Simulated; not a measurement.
# KZnF3: uniaxial strain ε_zz = +2.40 %

Take KZnF3 in the cubic perovskite structure (space group Pm-3m, No. 221; a = 4.127 Å) as the base. Axes: x, y, z lie along the cube axes.

Perturbation: the cell is stretched by 2.40 % along z with no lateral relaxation; the atoms relax in the strained cell.

Level of theory: PBE (plane waves to 420 eV, PAW, spin-orbit coupling left out). Γ-centred 8×8×8 mesh, Fermi–Dirac width 0.05 eV.

- Space group = P4/mmm (No. 123) (base Pm-3m (No. 221))
- Shortest interatomic distance = 206.4 pm (base 206.4 pm)
- Energy relative to the base (free energy F) = +2.7 meV/atom
- Pressure (mean of the normal stresses, compression positive) = -15.1 kbar (base 0.1 kbar)
- Band gap = 3.60 eV (base 3.71 eV)
- Gap character = indirect, A → Γ
- Smallest direct gap = 5.02 eV (base 5.22 eV)
- Electron mass = 0.44 mₑ (at Γ) (base 0.44 mₑ (at Γ))
- Stress (xx, yy, zz, yz, xz, xy; compression positive) = (-1.05, -1.05, -2.43, 0.00, 0.00, 0.00) GPa

Final structure:

```yaml
crystal:
  lattice:
    - [4.12746, 0.00000, 0.00000]
    - [0.00000, 4.12746, 0.00000]
    - [0.00000, 0.00000, 4.22652]
  atoms:
    - { symbol: K, position: [0.00000, 0.00000, 0.00000] }
    - { symbol: Zn, position: [0.50000, 0.50000, 0.50000] }
    - { symbol: F, position: [0.50000, 0.00000, 0.50000] }
    - { symbol: F, position: [0.00000, 0.50000, 0.50000] }
    - { symbol: F, position: [0.50000, 0.50000, 0.00000] }
```

Effective masses come from finite differences of ±0.01 Å⁻¹. Stability against distortions was not tested. Many cubic perovskites are stable only at high temperature; tilts and polar distortions were not tested. Labels are those of the standard path for the cell's own space group.

The program is a first-principles code.
